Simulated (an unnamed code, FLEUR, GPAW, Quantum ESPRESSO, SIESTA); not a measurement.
**Code comparison for ZnS (P6_3mc, 8 atoms in the cell)**

Self-consistent single point.

```xyz
8
Lattice="3.8855 0.0000 0.0000 -1.9428 3.3649 0.0000 0.0000 0.0000 12.7029" Properties=species:S:1:pos:R:3 pbc="T T T"
Zn     1.9428     1.1216     9.5263
Zn     0.0000     2.2433     3.1748
Zn     0.0000     0.0000     6.3514
Zn     0.0000     0.0000     0.0000
S      1.9428     1.1216    11.9119
S      0.0000     2.2433     5.5604
S      0.0000     0.0000     8.7312
S      0.0000     0.0000     2.3798
```

All programs got the same cell, k-point mesh and kind of occupations (some realise fixed ones as a very narrow smearing) (in the unnamed code's words: kpoints.mp_grid.grid = 5 5 2; scf.occupations.method = fixed); potentials, basis and cutoffs are each program's usual ones.

```csv
code,model,pressure (GPa),largest force (eV/Å),gap on the mesh (eV),k-points,cutoff
FLEUR,"PBE, all-electron FLAPW (FLEUR), scalar-relativistic valence",–,0.012,1.925,10,Kmax 4 1/bohr
Quantum ESPRESSO,"PBE, PseudoDojo standard norm-conserving (PBE) pseudopotentials",-1.86,0.011,1.928,10,85 Ry
GPAW,"PBE, GPAW PAW datasets PBE (gpaw-data 1.0.1)",-1.81,0.011,1.917,10,800 eV
SIESTA,"GGA PBE, numerical atomic orbitals TZP, PseudoDojo PBE standard norm-conserving potentials (rewritten from UPF to PSML)",-4.18,0.055,2.173,28,grid 400 Ry
unnamed code,"PBE, PAW files",-1.91,0.011,1.920,10,30.9 Ry
```

A dash marks a value that a program does not give, or that is left out as unsure.

Gaps are read on the mesh.

The spread over the programs that give each value: pressure within 2.37 GPa; largest force within 0.044 eV/Å; gap on the mesh within 0.256 eV.

The starting cell comes from a database of computed structures (which also holds hypothetical and non-ambient phases and stackings), without a prior relaxation at this level. Its lattice was rescaled by a random factor within 2.5 % of one.

Task: Why do the programs differ, and what cannot be compared?

Result: Differences of this kind can come from the potentials, where these differ, and from what each basis and cutoff leave unconverged. The valence holds different numbers of electrons (FLEUR 72, Quantum ESPRESSO 104, GPAW 72, SIESTA 104, the unnamed code 72). The zero of total energies and Fermi levels follows the potentials and each program's conventions, so they are not compared here. SIESTA uses small atom-centred bases, whose incompleteness enters pressures, forces and empty levels differently from a plane-wave cutoff. FLEUR treats all electrons, but the usual bases taken here (sphere radii, linearisation, local orbitals, empty states) were not tested for convergence, so the values are no reference for the others. The unnamed code's pressure is given at a fixed set of plane waves, as the other plane-wave codes print theirs; with its correction for the finite basis it is -1.84 GPa. The programs reduce the same mesh by symmetry to different extents, which changes the work and not the result. In the pressure, SIESTA (by 2.32) lies more than 1 GPa from the median of the plane-wave programs. In the gap, SIESTA (by 0.253) lies more than 0.12 eV from the median of the plane-wave programs.

Left out of this page: ABINIT (failed or unconverged).

Keys are those of the unnamed code.
